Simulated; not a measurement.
Start from BeSe in the zinc blende structure (space group F-43m, No. 216).

```
CELL_PARAMETERS angstrom
      0.00000     2.58878     2.58878
      2.58878     0.00000     2.58878
      2.58878     2.58878     0.00000
ATOMIC_POSITIONS crystal
  Be 0.00000 0.00000 0.00000
  Se 0.25000 0.25000 0.25000
```

Cartesian axes are those of the cell as printed.

Level of theory: Kohn–Sham DFT with the PBE functional, run with PAW and 420 eV plane waves, no spin-orbit coupling.

Base values:

- Valley order = X along ⟨100⟩ 2.67 eV; Γ 4.22 eV
- Electron mass = 0.90 mₑ along k, 0.27 mₑ across (at X)

The change: the cell is stretched by 2.00 % along z with no lateral relaxation; the atoms relax in the strained cell.

Problem. Estimate the effect on the valley order and electron mass.

Solution. The valley order (the lowest conduction-band minima on the path, energy above the VBM, named in the base's zone) goes from X along ⟨100⟩ 2.67 eV; Γ 4.22 eV to X along [010] 2.64 eV; X along [001] 2.77 eV; Γ 4.04 eV; the electron mass goes from 0.90 mₑ along k, 0.27 mₑ across (at X) to 0.90 mₑ along k, 0.28 mₑ across (at X).

The levels and masses belong to the bands next to the band gap. Masses are band curvatures over ±0.01 Å⁻¹ around the edge. Along k means along the line from Γ to the band edge. Stability against distortions was not tested.
